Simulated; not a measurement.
Defect migration in ZnF2 (P4_2/mnm): interstitial H, charge state +1. The step: several atoms move together, H the farthest; the atom moves 1.07 Å along (0.17, 0.04, 0.21) of the unit cell; the moving atom starts with neighbours F at 1.15, F at 1.18 Å and ends with F at 1.14, F at 1.18 Å. A PBE band (plane-wave PAW, the Γ point alone, 72 host sites, 27 SCF runs with any check of the saddle's order, static, no finite-size correction) gives a forward barrier of 0.24 eV. The saddle point's order was not checked. The charge state is imposed; whether it is stable for some Fermi level was not computed. Sites that were not tried may lie lower.

Single points at the band's start and saddle point can refine it. Rough cost of one point, in units of the band's mean SCF on the same machine:

| Level | Cost of one point |
|---|---|
| PBE, a 2×2×2 k-point mesh shifted by half a step | about 8 |
| r2SCAN at 500 eV, the Γ point alone | about 3 |

**Question.** Which of these move the barrier by more than 0.1 eV, and how far does each move it?

**Answer.** Not one does. PBE, a 2×2×2 k-point mesh shifted by half a step: 0.00 eV; r2SCAN at 500 eV, the Γ point alone: -0.06 eV. Each functional is compared with PBE at the same k-points.

The program is a code for electronic structure.
